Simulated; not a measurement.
Adsorption energy and surface dipole of O on the 1x1 (101) surface of tetragonal ZrO2 (a metastable polymorph) (cut with top plane O), one in a 2x1 cell, started at the site 'top Zr', worked from the runs' numbers; total energies count from the potentials' own zero.

Method: HSE06, at the PBE geometry (plane waves to 420 eV, PAW).

Model: 37-atom slab, 7.6 Å thick at the start under the adsorbate (thin: gaps and levels are the slab's own), 2x3x1 mesh, Fermi-Dirac 0.01 eV, dipole correction, single point; on the structure that PBE left under its start's symmetry; spin-polarised, ending with about 2.0 μB a cell; orders that need a larger cell were not tried, no spin-orbit, no U, no dispersion correction. The program's check for a lower electronic state was not made.

```
quantity                                                            value
----------------------------------------------------------  -------------
slab with the adsorbate                                     -64468.335 eV
clean slab, same cell and mesh                              -63905.798 eV
reference, ½ O2(g)                                            -564.662 eV
area of the cell                                                 46.38 Å²
change of the step from the bottom to the top vacuum level       0.371 eV
```

### Question
What is the adsorption energy against this reference?

### Answer
E(slab + adsorbate) − E(slab) − E(reference) = 2.13 eV, so in this state the adsorbate is less stable than in the reference, at a coverage of 2.16 a nm².

### Question
What dipole does adsorption add to the slab along the outward normal (Helmholtz relation, ε₀ = 0.005526 e/(V·Å))?

### Answer
p = −ε₀·A·ΔV = -0.095 e·Å = -0.46 D; its negative end points to the vacuum, which raises the vacuum level.
